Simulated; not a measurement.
We consider LuF3 (P-3m1, No. 164, 4 atoms in the cell; start mp-1207204), described by dielectric-dependent PBEsol hybrid (PAW).

Run with plane-wave cutoff 460 eV, 9×9×6 k mesh (along the axes of the cell as run), Fermi–Dirac smearing 0.01 eV, exact-exchange fraction 0.403 as found, scalar-relativistic PAW data made under PBE.

Cell (relaxed with PBEsol):

```yaml
crystal:
  lattice:
    - [3.86160, 0.00000, 0.00000]
    - [-1.93080, 3.34424, 0.00000]
    - [0.00000, 0.00000, 4.26053]
  atoms:
    - { symbol: Lu, position: [0.00000, 0.00000, 0.50000] }
    - { symbol: F, position: [0.33333, 0.66667, 0.60826] }
    - { symbol: F, position: [0.66667, 0.33333, 0.39174] }
    - { symbol: F, position: [0.00000, 0.00000, 0.00000] }
```

Problem. Give the computed band gap.

Solution. 
band gap: 12.03 eV (on the SCF k mesh)

Note: cell and atoms aren't relaxed at this level (largest force component 0.09 eV/Å, pressure -2.1 GPa).

Spin–orbit coupling is not included.

Computed values are for the static lattice.

The result took about 7 core-minutes (a rough figure).

A start named mp-… is a Materials Project structure, which need not be a measured phase.
